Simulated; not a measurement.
Worked example: self-consistent single point of Na (P6_3/mmc, 4 atoms in the cell) in the unnamed code.

Method: RPBE, default PAW files made with PBE (plane waves; the unnamed code).

```xyz
4
Lattice="3.7873 0.0000 0.0000 -1.8937 3.2799 0.0000 0.0000 0.0000 12.1858" Properties=species:S:1:pos:R:3 pbc="T T T"
Na     0.0000     0.0000     0.0000
Na     0.0000     0.0000     6.0929
Na     0.0000     2.1866     3.0464
Na     1.8937     1.0933     9.1393
```

Reference input (self-consistent single point, DFT, RPBE, plane waves, default PAW files made with PBE): basis.ecutwfc = 420 eV; kpoints.mp_grid.grid = 8 8 3; hamiltonian.xc = rpbe; hamiltonian.pseudopotentials = {kind: paw} (the program's default PAW files); scf.occupations.method = methfessel_paxton; scf.occupations.width = 0.272 eV. This run's input differs from it in these lines:

Unnamed-code input:
```diff
@@ -11,3 +11,3 @@
 basis:
-  ecutwfc: 420.0
+  ecutwfc: 630.0
 kpoints:
```

Log, with long lists cut:

```
SCF iter   1: F=—  HF=-5956.416148 eV  |F-HF|=—  |Δ(HF+E_count)|=         —  Δρ=2.13e-3  dr2=3.32e-3  ethr=1.77e-3  ⟨swp⟩=4.5  Hψ=1611  notcnv=0
all-band conjugate gradients solve this SCF's bands
preconditioner: auto → Resta (q_TF=auto, 2.148 Å⁻¹)
SCF iter   2: F=—  HF=-5956.414264 eV  |F-HF|=—  |Δ(HF+E_count)|=   1.88e-3  S|Δr|=    0.00e0  Δρ=5.27e-4  dr2=3.31e-4  ethr=9.22e-6  ⟨swp⟩=2.0  Hψ=963  notcnv=0
SCF iter   3: F=—  HF=-5956.414591 eV  |F-HF|=—  |Δ(HF+E_count)|=   3.26e-4  S|Δr|=    0.00e0  Δρ=2.68e-4  dr2=1.03e-4  ethr=9.19e-7  ⟨swp⟩=1.4  Hψ=449  notcnv=0
SCF iter   4: F=—  HF=-5956.414694 eV  |F-HF|=—  |Δ(HF+E_count)|=   1.04e-4  S|Δr|=    0.00e0  Δρ=3.61e-5  dr2=3.10e-6  ethr=2.87e-7  ⟨swp⟩=1.8  Hψ=483  notcnv=0
SCF iter   5: F=—  HF=-5956.414658 eV  |F-HF|=—  |Δ(HF+E_count)|=   3.66e-5  S|Δr|=    0.00e0  Δρ=7.11e-6  dr2=3.64e-8  ethr=2.78e-10  ⟨swp⟩=4.0  Hψ=2215  notcnv=0
SCF iter   6: F=-5956.414658 eV  HF=-5956.414658 eV  |F-HF|=8.00e-10  |Δ(HF+E_count)|=   7.49e-9  S|Δr|=    0.00e0  Δρ=2.60e-6  dr2=5.41e-9  ethr=1.01e-10  ⟨swp⟩=2.0  Hψ=1636  notcnv=0
SCF 1 converged in 6 iterations: F = -5956.414658 eV  dr2 = 5.41e-9
Stability not checked (fill_not_monotonic)
Free energy (F): -5956.414658 eV
Internal energy: -5956.417084 eV  (E = F + TS)
E sigma→0 (E₀):  -5956.415264 eV
Entropy (-TS):   0.002426 eV (0.607 meV/atom)
Fermi energy:    1.740685 eV
--- Forces (eV/Å), atoms counted from 1 ---
  atom   1  Na    -0.00000000     0.00000000     0.00000000
   [... zero for the other atoms too ...]
--- Stress (GPa, compression-positive) ---
        0.378697      -0.000000       0.000000
        0.000000       0.378697       0.000000
        0.000000       0.000000       0.242096
  P = ⅓ Tr σ = 0.3332 GPa (3.332 kbar)
  The stress holds the Pulay correction. Without it, at fixed plane waves, as pw.x and ABINIT print it: P = 0.3324 GPa
```

The run converged in 6 iterations. Against the reference run the free energy goes down by 1.0 meV/atom and the pressure stays at 0.33 GPa.

The starting cell was generated: these elements placed on a structure prototype, without a prior relaxation; it need not be a known phase or ordering of this composition. The unnamed code's pressure includes its estimate of the finite-basis (Pulay) stress.
